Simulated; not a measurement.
Results of dielectric-dependent PBEsol hybrid (plane waves, PAW) for ZnCu2GeS4 (I-42m, No. 121, 8 atoms in the cell; start mp-6408).

Settings: plane-wave cutoff 460 eV, 6×6×6 k mesh, Fermi–Dirac smearing 0.01 eV, no spin polarisation, scalar-relativistic PAW data made under PBE.

Cell (relaxed with PBEsol):

Space group I-42m (No. 121); a = b = 5.256 Å, c = 10.530 Å, α = β = γ = 90.00°

```
atom  site  symmetry       x       y       z
----  ----  --------  ------  ------  ------
Zn      2a      -42m  0.0000  0.0000  0.0000
Cu      4d      -4..  0.0000  0.5000  0.2500
Ge      2b      -42m  0.0000  0.0000  0.5000
S       8i       ..m  0.2560  0.2560  0.1288
```
(The calculation used a cell of 8 atoms; values per cell refer to that cell.)

### Question
Give the computed band gap.

### Answer

* **band gap**: 1.06 eV (on the SCF k mesh) (direct)

Note: cell and atoms aren't relaxed at this level (pressure -0.3 GPa).

Spin–orbit coupling is not included.

A start named mp-… is a Materials Project structure, which need not be a measured phase.
